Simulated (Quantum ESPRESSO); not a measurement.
# σxx against uniaxial strain in fcc Au (space group 225): C11 (Quantum ESPRESSO, PBE)

```
Au
1.0
    0.00000     2.07719     2.07719
    2.04603     0.00000     2.07719
    2.04603     2.07719     0.00000
Au
1
Direct
  0.00000   0.00000   0.00000
```

Level of theory: PBE, GBRV 1.5 ultrasoft (PBE) pseudopotentials (plane waves; Quantum ESPRESSO 7.5). Settings: ecutwfc = 52 Ry; ecutrho = 416 Ry; occupations = smearing; smearing = fd; degauss = 0.0036749 Ry; potentials = {Au: au_pbe_v1.uspp.F.UPF}; K_POINTS = automatic 36 36 36 0 0 0; conv_thr = 1e-10 Ry. The cell above is the first row's. The rows stretch one cube axis (x) by the strain ε and hold the other two. Stress is positive in tension. In all rows the k mesh is held.

```
ε (%)  σxx (GPa)
-----  ---------
-1.5       -2.39
-1.0       -1.55
-0.5       -0.74
0.0         0.05
0.5         0.81
1.0         1.55
1.5         2.26
2.0            ?
```

Taking a parabola for σxx over the 7 complete rows: Least squares gives σxx = 0.049 + 1.5500·ε - 0.0505·ε². Residuals (row less fit): 0.000, 0.002, -0.001, 0.001, -0.001, 0.002, 0.000; standard error 0.002 (degrees of freedom: 4). The slope at ε = 0, 1.5500 GPa per cent, gives C11 ≈ 100 × 1.5500 = 155 GPa, for the static lattice.

Task: Estimate the missing σxx (ε = 2.0); what did the run itself give?

Result: σxx = 0.049 + 1.5500 × 2.0 - 0.0505 × 2.0² = 2.947 GPa. The calculation gives 2.95 GPa, which the fit meets to the printed digits. The row lies outside the fitted rows, so this is an extrapolation.

Carrying the step between the two nearest rows on in a straight line would have given 2.97, off by 0.02; series whose last step already gives the withheld value aren't shown. The reference cell has the volume at which an earlier scan in this program and functional put its minimum by a fit. The unstrained cell stands at a pressure of -0.05 GPa, and the constants belong to that pressure. Spin-orbit coupling is off. Without a gap such slopes are sensitive to mesh and smearing. Cutoffs and mesh are single choices, not tested for convergence of this quantity. Series with a scatter that would blur these digits, or in which a gap closes, are not shown. Strain series were run only where this level's volume lies within 10 % of a first guess from the measured size.
